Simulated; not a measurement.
Functionals compared on the (111) surface of C49 TiSi2 in its 1x1 cell (cut with top plane 2 Si, bottom plane 2 Si), outermost plane spacing 0.77 Å in the ideal cut (one of several cuts of this face), with 2 Si a cell over the bulk's ratio, in the program (plane waves, PAW). The structure was relaxed with PBE; the other rows are single points on it. Cutoff 420 eV (500 eV for r2SCAN).

Model: 26-atom slab, Si18Ti8, 9.9 Å thick at the start (thin: gaps and levels are the slab's own), 8x6x1 mesh, Fermi-Dirac 0.1 eV, dipole correction, all atoms relaxed; start symmetry kept, larger cells not searched; no spin, no spin-orbit, no U. These notes are the PBE run's.

```csv
functional,work function of the top face (eV),rough cost of the single point
PBE,4.43,–
LDA,4.63,roughly 4 core-minutes
PBEsol,4.48,about 4 core-minutes (a rough figure)
RPBE,4.34,roughly 4 core-minutes
r2SCAN,(withheld),around 8 core-minutes (rough)
```

### Question
Fill in the missing entries.

### Answer

- r2SCAN, work function of the top face (eV): 4.48

The program is a code for electronic structure.
